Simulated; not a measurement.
A 81-atom cell of Na interstitial in orthorhombic CsPbBr3, charge +1, off equilibrium (a step of a relaxation). Calculation: PBE, PAW (plane waves to 420 eV). 1×2×1 shifted k-points, no spin polarisation. The relaxation began from host sites, with small random moves. Other starts of this defect can end lower.

```
81
Lattice="17.062 0.000 0.000 0.000 11.893 0.000 0.000 0.000 16.525" Properties=species:S:1:pos:R:3 pbc="T T T"
Cs     0.494     2.974     8.133
Cs     3.708     8.941     4.011
Cs     4.761     2.973     4.266
Cs     8.021     8.924     0.128
Pb     0.002     0.009     4.132
Pb     0.003     5.953     4.137
Pb     4.257    -0.002    -0.003
Pb     4.259     5.950     0.006
Br     0.103     8.912     4.655
Br     1.748     6.407     1.665
Br     1.745    11.450     1.666
Br     2.487     0.404     5.813
Br     2.528     5.492     5.803
Br     4.150     2.970     0.581
Br     4.353     8.876     7.715
Br     6.011     6.391     2.458
Br     6.015    11.435     2.467
Br     6.793     0.453     6.599
Br     6.785     5.500     6.601
Br     8.426     2.965     3.552
Cs     0.508     2.970    16.388
Cs     3.755     8.918    12.260
Cs     4.771     2.979    12.518
Cs     8.024     8.927     8.397
Pb     0.005    -0.007    12.393
Pb     0.008     5.949    12.390
Pb     4.292    -0.017     8.313
Pb     4.270     5.949     8.270
Br     0.101     8.916    12.982
Br     1.743     6.391     9.935
Br     1.765    11.440     9.874
Br     2.522     0.456    14.054
Br     2.529     5.492    14.062
Br     4.155     2.965     8.848
Br     4.377     8.912    15.945
Br     6.013     6.403    10.718
Br     6.019    11.441    10.730
Br     6.789     0.454    14.849
Br     6.780     5.500    14.862
Br     8.418     2.974    11.818
Cs     9.036     2.968     8.126
Cs    12.296     8.926     4.007
Cs    13.294     2.971     4.255
Cs    16.564     8.920     0.123
Pb     8.531     0.007     4.137
Pb     8.537     5.951     4.136
Pb    12.800     0.008    -0.001
Pb    12.790     5.949     0.005
Br     8.644     8.927     4.714
Br    10.275     6.394     1.661
Br    10.280    11.449     1.665
Br    11.047     0.452     5.808
Br    11.059     5.498     5.796
Br    12.693     2.966     0.578
Br    12.902     8.918     7.688
Br    14.534     6.396     2.467
Br    14.550    11.443     2.466
Br    15.324     0.452     6.589
Br    15.311     5.488     6.597
Br    16.962     2.970     3.544
Cs     9.027     2.976    16.389
Cs    12.286     8.921    12.259
Cs    13.292     2.971    12.520
Cs    16.577     8.863     8.396
Pb     8.530    -0.006    12.387
Pb     8.531     5.955    12.397
Pb    12.791     0.003     8.269
Pb    12.798     5.952     8.269
Br     8.643     8.923    12.970
Br    10.273     6.394     9.938
Br    10.284    11.444     9.926
Br    11.048     0.457    14.069
Br    11.043     5.491    14.064
Br    12.681     2.975     8.847
Br    12.903     8.920    15.951
Br    14.550     6.400    10.723
Br    14.543    11.433    10.722
Br    15.321     0.458    14.852
Br    15.317     5.486    14.860
Br    16.952     2.980    11.816
Na     2.182    10.296     7.367
```

Q: Which atoms (counted from 1) feel the largest forces, and how much energy is released by the end of this relaxation?

A: 
```
atom     Fx     Fy     Fz  size (eV/Å)
----  -----  -----  -----  -----------
Pb27   1.55   1.17   0.52         2.01
Na81  -1.11  -0.80  -0.20         1.38
Cs64  -0.69  -0.31   0.21         0.78
Pb5   -0.46   0.14  -0.45         0.66
Br12   0.25   0.51  -0.32         0.65
Pb25  -0.31   0.09   0.38         0.50
```
Relaxation lowers the energy by 1.15 eV.
